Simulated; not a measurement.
Consider GaN in the zinc blende structure (space group F-43m, No. 216; a = 4.5488 Å). Axes: x, y, z lie along the cube axes.

Structures relaxed with the program, PBE, PAW, cutoff 420 eV, no spin-orbit coupling, earlier PAW set.

Base:

Simulated powder pattern, Co Kα, λ = 1.79026 Å (kinematic, ideal powder, no thermal factors, no anomalous dispersion; the 10 strongest lines at most, above 2 %, up to 2θ = 90°):

```json
[
 {"2θ (°)": "39.86", "I/Imax (%)": "100", "hkl": "(111)"},
 {"2θ (°)": "46.35", "I/Imax (%)": "32", "hkl": "(200)"},
 {"2θ (°)": "67.64", "I/Imax (%)": "41", "hkl": "(220)"},
 {"2θ (°)": "81.48", "I/Imax (%)": "38", "hkl": "(311)"},
 {"2θ (°)": "85.95", "I/Imax (%)": "8.2", "hkl": "(222)"}
]
```

The change: the cell is stretched by 0.53 % along x with no lateral relaxation, atoms relaxed at fixed cell.

Q: Predict the new powder pattern.

A: 
Simulated powder pattern, Co Kα, λ = 1.79026 Å (kinematic, ideal powder, no thermal factors, no anomalous dispersion; the 10 strongest lines at most, above 2 %, up to 2θ = 90°):

| 2θ (°) | d (Å) | I/Imax (%) | hkl |
|---|---|---|---|
| 39.78 | 2.631 | 100 | (111) |
| 46.09 | 2.286 | 11 | (200) |
| 46.35 | 2.274 | 21 | (020) |
| 67.44 | 1.612 | 27 | (220) |
| 67.64 | 1.608 | 14 | (022) |
| 81.06 | 1.377 | 13 | (311) |
| 81.44 | 1.372 | 25 | (131) |
| 85.76 | 1.315 | 8.2 | (222) |

The indices refer to the base's conventional cell; one index is shown for lines that coincide. The space group is now I-4m2 (No. 119).

The cells carry an imposed strain or load. Stability against distortions was not tested. This is not the structure that GaN has at room temperature and ambient pressure.
